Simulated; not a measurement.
VPbO3, response to strain

Base system: VPbO$_{3}$ (space group P4mm, No. 99; a = 3.7982 Å, c = 5.0273 Å; ferromagnetic).

Strains are applied to the cell and any free atomic positions relax.

Level of theory: PBE (PAW; 420 eV plane waves; no SOC), earlier PAW set.

Notes on the quantities. pressure: mean of the normal stresses, compression positive.

```csv
isotropic strain (%),pressure (GPa)
-5.7,17.5
-1.25,2.6
-1.13,2.3
0,0.0
0.19,?
3.8,-5.0
```

Task: Fit P = P₀ − Bδ + Cδ² with δ = (1 + ε)³ − 1 to the rows shown and predict the withheld row.

Result: Least squares on the printed values gives P₀ = -0.2 GPa, B = 69.6 GPa (at held cell shape), C = 248 GPa (largest residual 0.2 GPa); this predicts -0.6 GPa, and the run gives -0.3 GPa, 0.3 higher.

Other magnetic orders, which the real material may have, were not ruled out. Stability against distortions was not tested. No Hubbard U is applied, and correlation can decide whether such a compound is a metal.
